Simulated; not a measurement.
Lattice thermal conductivity (direction average) of RbCl in the rock salt structure from the linearised phonon Boltzmann equation (three-phonon plus isotope scattering), the program, PBEsol functional, plane-wave PAW; third-order constants from a 54-atom supercell out to 6.9 Å, harmonic mesh 6×6×6, k mesh 6×6×6, scattering mesh 13×13×13. Unless called populations, κ holds the coherence term between modes besides the Boltzmann populations.

```csv
T (K),κ (W/m/K)
200,3.58
250,2.87
300,2.40
400,1.82
500,1.47
600,?
```

Q: Fit a power law y = A x^b to κ (y) against T (x) over the rows shown, predict the withheld row, and say how far to trust it.

A: With u = ln x and v = ln y, the means are 5.746 and 0.8378, Σ(u−ū)(v−v̄) = -0.5168 and Σ(u−ū)² = 0.5325, so the slope is -0.971 and the intercept 6.415. The largest residual of the fit is 0.011. At x = 600 it predicts 1.23; the computed value is 1.25, so the extrapolation misses by -0.02 (-1.7 %). The form of the fit is imposed, not derived, and one withheld row is a single test of it.

Computed at 300 K against measurement: lattice thermal conductivity 2.40 computed, 2.80 measured W/(m K) (-14 %; Cormac Toher, Corey Oses, Jose J. Plata et al., Physical Review Materials (2017), arXiv:1611.05714).  

Supercell, cutoff and meshes were set by a common rule and not converged for this crystal in particular.

The crystal is held in this phase throughout; melting and phase transitions are not modelled.

The PAW data sets were generated under PBE and serve the other functionals too.
